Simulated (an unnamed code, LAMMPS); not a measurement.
## Spinel MgAl₂O₄: properties by level of theory

Reference values: lattice constant a 8.074 Å (measured, 0 K, fit to 77–300 K taken to 0 K; as tabulated in Grimes and Al-Ajaj (1992), doi:10.1088/0953-8984/4/30/004); bulk modulus 195 GPa (measured, 300 K, copied from a table, unchecked, no zero-point or thermal correction; as tabulated in BurnMan's mineral tables).

```
level (code)                                lattice parameter a (Å)  bulk modulus B0 (GPa)
------------------------------------------  -----------------------  ---------------------
ionic model bush1994 (shell model, LAMMPS)                    8.144                    285
LDA (unnamed code)                                                  8.023                    203
revPBE (unnamed code)                                               8.219                    173
rVV10 (unnamed code)                                                8.175                    181
r²SCAN (unnamed code)                                               8.084                    201
r²SCAN+rVV10 (unnamed code)                                         8.070                    203
```

Differences from the reference values (errors of the level alone only where the reference is corrected to a static lattice):

| level | lattice constant a (%) | bulk modulus (%) |
|---|---|---|
| ionic model bush1994 | +0.87 | +46 |
| LDA | -0.63 | +4.1 |
| revPBE | +1.80 | -11.3 |
| rVV10 | +1.25 | -7.2 |
| r²SCAN | +0.12 | +3.1 |
| r²SCAN+rVV10 | -0.05 | +4.1 |

Nearest: lattice constant a, not ranked (one source); bulk modulus, not ranked (reference at room or unstated temperature).

Empirical potentials (ionic model bush1994) are fitted to chosen data: where that held the value shown, agreement is built in, and what lay outside the fit can be far off.

The unnamed code's density-functional and Hartree–Fock values are scalar-relativistic unless marked +SOC, with PAW data made under PBE.

Differences are worked out from the printed values.

The unnamed code is a quantum-chemistry and plane-wave program.
